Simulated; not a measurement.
Tunnelling through a barrier is set by its complex band structure: the current falls as exp(−2κd) with the smallest κ.

```xyz
14
Lattice="2.9052 0.0000 0.0000 0.0000 13.1714 0.0000 0.0000 6.5857 3.8023" Properties=species:S:1:pos:R:3 pbc="T T T"
Si     0.7263    10.4968     0.2130
Si     2.1789     9.2604     3.5892
Si     2.1789    12.0186     2.4228
Si     0.7263     7.7386     1.3794
Si     0.7263    14.6933     2.2098
Si     2.1789     5.0639     1.5925
N      0.7263    15.3667     3.8023
N      2.1789    10.9762     3.8023
N      0.7263     4.6144     2.4298
N      2.1789    15.1428     1.3725
N      2.1789    10.9972     1.0210
N      0.7263     8.7600     2.7812
N      0.7263    12.9685     2.3935
N      2.1789     6.7886     1.4088
```

Space group of this cell: P6_3/m. The cell is taken as given.

Transport runs along the normal of the first two printed cell vectors, the (110) plane of the conventional cell.

The gap is the functional's own, uncorrected, and κ follows it; spin-orbit coupling is left out. Mid-gap values are interpolated between the computed energies.

Task: State the band gap and the smallest decay constant κ at mid-gap according to the program with r2SCAN.

Result: Gap 5.00 eV on a 10×8×8 mesh; κ = 0.392 1/Å, practically the same at the zone centre and at (0.000, 0.500) of the in-plane reciprocal vectors. At the zone centre, at the nearest computed energy, the slowest state has κ = 0.39 1/Å.
